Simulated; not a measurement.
```
Li2NbTaO6
1.0
    2.59557    -4.49565     0.00001
    2.59553     1.49852     4.65523
   -5.19101    -2.99703     4.65519
Li Nb Ta O
4 2 2 12
Direct
  0.00000   0.44481   0.72240
  0.50000   0.94481   0.22240
  0.00000   0.43677   0.21838
  0.50000   0.93677   0.71838
  0.99999   0.00439   0.00221
  0.49999   0.50439   0.50221
  0.00001   0.00569   0.50286
  0.50001   0.50569   0.00286
  0.69586   0.22650   0.58299
  0.19586   0.72650   0.08299
  0.18233   0.34831   0.46119
  0.68233   0.84831   0.96119
  0.12179   0.04418   0.76532
  0.62179   0.54418   0.26532
  0.80452   0.72627   0.58419
  0.30452   0.22627   0.08419
  0.31881   0.84959   0.46088
  0.81881   0.34959   0.96088
  0.87670   0.04508   0.26539
  0.37670   0.54508   0.76539
```

The mixing enthalpy is taken against the end members in the LiNbO3 type type (which need not be the stable form of LiNbO3 and LiTaO3), relaxed in the same cell and mesh.

Levels used, each named beside its values: PBE (plane waves to 420 eV, PAW); PBE with spin-orbit coupling (plane waves to 420 eV, PAW); HSE06 (plane waves to 420 eV, PAW). Geometries and values that name no level are of the first. Values not marked SOC have no spin–orbit coupling; the runs are not spin-polarised; PBE gaps are too small against experiment. Its k-point mesh 4×4×3, Fermi–Dirac width 0.01 eV. HSE06 ran on meshes of its own (3×3×2); its edges and gaps are taken over the mesh and over extra points off it, mostly where PBE has its edges.

Give the composition and order of this alloy cell, and its volume, bond lengths, mixing enthalpy and gap.

A 20-atom cell of Li(Nb,Ta)O3 started in the LiNbO3 type structure, site fractions Nb 0.500, Ta 0.500, short-range order -1.00 in the first shell of the mixed sites (0 is random, a negative value favours unlike neighbours), space group R3 at the end, an ordered arrangement that its symmetry holds.
- volume per atom = 10.86 Å³
- Li–O bonds = 2.180 Å on average, from 2.066 to 2.302 (24)
- Li–Ta bonds = 3.209 Å on average, from 3.066 to 3.392 (14)
- Li–Nb bonds = 3.219 Å on average, from 3.019 to 3.415 (14)
- Nb–O bonds = 2.014 Å on average, from 1.900 to 2.128 (12)
- mixing enthalpy per site of the mixed sublattice = 10 meV
- departure of the mean lattice parameter from Vegard's line = under 0.15 %, inside the noise of the relaxations
- PBE gap over the mesh and listed points off it = 3.56 eV
- HSE06 gap (3×3×2 mesh) = 5.00 eV
- PBE+SOC gap over the mesh and listed points off it = 3.55 eV
